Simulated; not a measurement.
# PBE against PBEsol: BaF2, 6 layers

Consider BaF2 in the fluorite structure (space group Fm-3m, No. 225; a = 6.246 Å). Axes: x, y, z lie along the cube axes.

(Cell as relaxed with PBE.)

Levels (PAW): PBE (420 eV, no SOC); PBEsol (420 eV, scalar-relativistic without spin-orbit coupling).

Each level relaxes its own structure.

| base | PBE | PBEsol |
|---|---|---|
| volume per atom | 20.31 Å³ | 19.27 Å³ |
| lattice parameter a | 624.6 pm | 613.7 pm |
| band gap | 6.73 eV | 6.83 eV |

Perturbation: a free-standing slab of 6 layers (18 atoms, 3 a layer) is cut normal to [111], with 15 Å of vacuum and the in-plane cell held at bulk.

| quantity | PBE | PBEsol |
|---|---|---|
| band gap | 6.20 eV | [?] |
| gap character | indirect, K–Γ (50 % along) → Γ | [?] |
| smallest direct gap | 6.23 eV | [?] |
| shift of the gap caused by the change | -0.53 eV | [?] |

**Question.** What does PBEsol give?

**Answer.** 
- band gap, PBEsol: 6.37 eV
- gap character, PBEsol: indirect, K–Γ (50 % along) → Γ
- smallest direct gap, PBEsol: 6.40 eV
- shift of the gap caused by the change, PBEsol: -0.46 eV

PBE's band gap lies 0.17 eV below PBEsol's; PBE's smallest direct gap lies 0.17 eV below PBEsol's; PBE's shift of the gap caused by the change lies 0.077 eV below PBEsol's; the two agree on the gap character. Neither level is exact; PBEsol is the comparison here, not a measurement.

Whether these cells are dynamically stable was not tested. k-point labels follow each cell's own Brillouin zone.
